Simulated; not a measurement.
**MgTe: biaxial strain −0.29 %, plane normal [001], relaxed out of plane**

The parent structure is MgTe in the wurtzite structure (space group P6_3mc, No. 186; a = 4.609 Å, c = 7.501 Å). Axes: x lies along a and z along c of the hexagonal cell.

The change: biaxial strain −0.29 %, plane normal [001], relaxed out of plane (Cartesian); in-plane vectors clamped, the third vector and the atoms free.

Computed with PBE, no spin-orbit coupling, earlier PAW set. Γ-centred 8×8×5 mesh, Fermi–Dirac width 0.05 eV.

The volume per atom decreases by 0.12 Å³, from 34.49 Å³ to 34.37 Å³ and the space group remains P6_3mc (No. 186). The shortest interatomic distance shrinks by 0.0041 Å, from 2.818 Å to 2.813 Å and the pressure (mean of the normal stresses, compression positive) grows by 0.121 GPa to 0.12 GPa. The band gap increases by 0.01 eV to 2.38 eV (an upper bound: an edge found on the path is not a true extremum; the base alone) and the out-of-plane strain is +0.23 %.

Cost of the whole job for the changed cell (relaxation, final SCF and bands): very roughly 2.4 core-minutes.

With Te present, leaving out spin-orbit coupling can change the band edges. Stability against distortions was not tested.
